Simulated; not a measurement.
Start from a 15-atom supercell of MoSi$_{2}$ (space group I4/mmm, No. 139; a = 3.2169 Å, c = 7.8730 Å) at its relaxed geometry.

The values are results of DFT with PBE, PAW potentials and a 420 eV plane-wave cutoff, no SOC, not measurements.

One change was made to it. Results:

```json
[
 {"quantity": "pressure", "base": "0.0 GPa", "after": "13.4 GPa"},
 {"quantity": "largest displacement of a host atom from its site in the perfect cell", "base": "–", "after": "0.11 Å"}
]
```

Which of these changes matches the shifts?
(A) Mo on a Si site (antisite)
(B) Si on a Mo site (antisite)
(C) Pb on a Si site

C, Pb on a Si site. For comparison, the pressure in the other runs: Mo on a Si site (antisite) gives 7.3 GPa; Si on a Mo site (antisite) gives 3.4 GPa.

The supercell is small and neutral, with no finite-size correction: defects see their images. The atoms relaxed in a fixed cell. The Pb run started from slightly rattled atoms; the two antisite runs kept their starting symmetry, so their stability against symmetry breaking is untested.
